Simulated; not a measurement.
The parent structure is LiCl in the rock salt structure (space group Fm-3m, No. 225; a = 5.1504 Å). Axes: x, y, z lie along the cube axes.

The change: tensor shear ε_xy = +1.43 % (engineering shear γ = 0.0286); the atoms relax in the strained cell.

All numbers come from PBE (PAW, without spin-orbit coupling).

Give the band edges at the high-symmetry points of the new zone, measured from its valence-band maximum.


```json
[
 {"point": "Γ", "valence edge (eV)": "0.00", "conduction edge (eV)": "6.17"},
 {"point": "X", "valence edge (eV)": "-1.04", "conduction edge (eV)": "7.67"},
 {"point": "F₂", "valence edge (eV)": "-0.99", "conduction edge (eV)": "7.81"},
 {"point": "Σ₀", "valence edge (eV)": "-0.99", "conduction edge (eV)": "7.81"},
 {"point": "Y₀", "valence edge (eV)": "-0.80", "conduction edge (eV)": "8.07"},
 {"point": "U₀", "valence edge (eV)": "-0.80", "conduction edge (eV)": "8.07"},
 {"point": "R", "valence edge (eV)": "-0.35", "conduction edge (eV)": "6.58"},
 {"point": "W", "valence edge (eV)": "-1.13", "conduction edge (eV)": "9.35"},
 {"point": "S", "valence edge (eV)": "-0.26", "conduction edge (eV)": "6.71"},
 {"point": "T", "valence edge (eV)": "-1.16", "conduction edge (eV)": "7.71"}
]
```

The gap is 6.17 eV, direct at Γ.

No phonon test of stability was made. Labels are those of the standard path for the cell's own space group.
